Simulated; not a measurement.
Start from CdTe (space group P3_121, No. 152; a = 4.5238 Å, c = 10.2615 Å; a cell from a computed database, its experimental status unchecked). Axes: x lies along a and z along c of the hexagonal cell.

The change: a pure shear with ε_yz = ε_zy = 0.0240, atoms relaxed at fixed cell.

Levels (PAW): PBEsol (420 eV, no SOC); r2SCAN (500 eV, no spin-orbit coupling).

The geometry is relaxed with PBEsol.

| Quantity | Value |
|---|---|
| PBEsol band gap | 0.11 eV |
| PBEsol smallest direct gap | 0.14 eV |
| PBEsol pressure | 0.04 GPa |

Problem. How does going to r2SCAN change the band gap, smallest direct gap and pressure?

Solution. The band gap grows by 0.62 eV, from 0.11 eV to 0.73 eV; the smallest direct gap rises by 0.61 eV (0.14 eV → 0.75 eV); the pressure grows by 1.856 GPa (0.04 GPa → 1.89 GPa).

Single points use the geometry relaxed with PBEsol. Their cutoffs differ, which shifts pressures a little. Spin-orbit coupling, missing from the scalar runs, can matter with Te. The cells carry an imposed strain or load. Whether these cells are dynamically stable was not tested. This is not the structure that CdTe has at room temperature and ambient pressure. The zero or small gap of CdTe can change with the level of theory.
